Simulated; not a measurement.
SiC (I-4m2), the program with PBE with spin-orbit coupling, rigid bands: Condition of this run: uniaxial stress along [001] of -5 GPa (compression positive) (the target of the relaxation). band gap 1.26 eV, N_c = 9.55e18 cm⁻³ and N_v = 7.20e19 cm⁻³ at 300 K, conductivity masses along y (a = (0.00, 2.17, 2.21) Å; b = (2.17, 0.00, 2.21) Å; c = (2.17, 2.17, 0.00) Å) of 0.347 mₑ (electrons) and 0.595 mₑ (holes). Take k_BT = 0.02585 eV.

A film of it is 8 nm thick, with its normal along the direction named. Estimate the confinement energies in an infinite well.

ħ²π²/(2m t²) = 0.376 eV·nm²/(m/mₑ × t²) gives 16.9 meV for electrons and 9.87 meV for holes, so the gap would widen to about 1.29 eV. Finite barriers and nonparabolic bands lower this, and with several valleys or bands the heaviest mass along the normal sets the lowest level, not this average.

What thermal injection velocity √(2k_BT/πm) limits a ballistic channel along the direction named?

9.13e6 cm/s for electrons and 6.97e6 cm/s for holes, a ratio of √(m_h/m_e) = 1.31, for dilute carriers.

Find the intrinsic carrier density and the intrinsic Fermi level.

n_i = √(N_c N_v) exp(−E_g/2k_BT) = 2.62e19 × exp(−24.37) = 6.8e8 cm⁻³. The level lies (k_BT/2) ln(N_v/N_c) = 26 meV from mid-gap (positive towards the conduction band). Each 0.1 eV added to the gap lowers n_i by a factor of 6.9.

Rigid, parabolic bands with the computed gap; masses take one relaxation time for all states. Geometry: cell and atoms relaxed with PBEsol.
